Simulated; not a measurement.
The slab is beta-cristobalite SiO2(100) with geminal silanols, 2x2 cell, lowest Si atoms H-capped and held; cell 10.3 x 10.3 Å; in-plane lattice constant set by hand; about 5 Å thick over the host's atoms, 20 atoms held. Calculation: PBE-D3(BJ) (plane waves to 420 eV, PAW). Sampling: 1x1x1 k points. The slab states were run without spin polarisation. Slab thickness, cell and mesh are as stated and are not converged limits. Each barrier is the saddle point's height over the relaxed start (climbing-image NEB, finished by a saddle search where needed); no vibrational corrections are included. The saddle order is not shown. The ends were relaxed from one prepared geometry each.

The reaction: H2O attacks the fragment of BCl3 (twice exchanged) and HCl forms, starting from the surface left by an earlier step (the surface fragment of BCl3 exchanges a second ligand with a neighbouring O-H group), after HCl has left.

Start:

```
atom    x (Å)  y (Å)  z (Å)
------  -----  -----  -----
H(37)   1.534  9.362  6.958
O(40)   1.763  5.109  6.340
O(50)   4.032  5.860  6.725
B(a0)   2.715  5.765  7.105
Cl(a3)  2.128  7.270  8.065
O(c0)   2.830  4.566  8.553
H(c1)   2.095  4.824  9.141
H(c2)   2.573  3.703  8.171
```

End:

```
atom    x (Å)  y (Å)  z (Å)
------  -----  -----  -----
H(37)   1.468  9.823  7.443
O(40)   2.009  5.062  6.040
O(50)   4.157  5.801  6.836
B(a0)   2.813  5.638  6.996
Cl(a3)  2.213  8.863  9.314
O(c0)   2.259  6.096  8.190
H(c1)   2.360  7.623  8.831
H(c2)   1.294  5.923  8.215
```

Task: Give the geometry at the top of the path.

Result: 
| atom | x (Å) | y (Å) | z (Å) |
|---|---|---|---|
| H(37) | 1.55 | 9.48 | 7.06 |
| O(40) | 1.90 | 5.12 | 6.19 |
| O(50) | 4.17 | 5.65 | 6.87 |
| B(a0) | 2.85 | 5.52 | 7.07 |
| Cl(a3) | 2.33 | 7.75 | 7.94 |
| O(c0) | 2.50 | 5.15 | 8.55 |
| H(c1) | 2.36 | 6.15 | 8.83 |
| H(c2) | 1.61 | 4.75 | 8.56 |
It lies 0.27 eV over the start.

The cristobalite slab is an idealised model of a hydroxylated silica surface, not a relaxed bulk phase.
